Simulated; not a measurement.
## Response to strain in BaZrO3

Take BaZrO3 in the cubic perovskite structure (space group Pm-3m, No. 221; a = 4.227 Å) as the base. Axes: x, y, z lie along the cube axes.

Strains are applied to the cell and any free atomic positions relax; under biaxial strain the out-of-plane vector relaxes too.

All numbers come from plane-wave PAW DFT at the PBE level (unnamed code 420 eV), without spin-orbit coupling.

Candidates:
(a) biaxial strain −2.40 %, plane normal [001], relaxed out of plane
(b) biaxial strain −3.00 %, plane normal [001], relaxed out of plane
(c) biaxial strain −0.60 %, plane normal [001], relaxed out of plane
(d) biaxial strain −1.20 %, plane normal [001], relaxed out of plane

Question: Order them by out-of-plane strain, lowest first.

Answer: (c) biaxial strain −0.60 %, plane normal [001], relaxed out of plane (+0.33 %), (d) biaxial strain −1.20 %, plane normal [001], relaxed out of plane (+0.68 %), (a) biaxial strain −2.40 %, plane normal [001], relaxed out of plane (+1.41 %), (b) biaxial strain −3.00 %, plane normal [001], relaxed out of plane (+1.80 %)

No phonon test of stability was made.
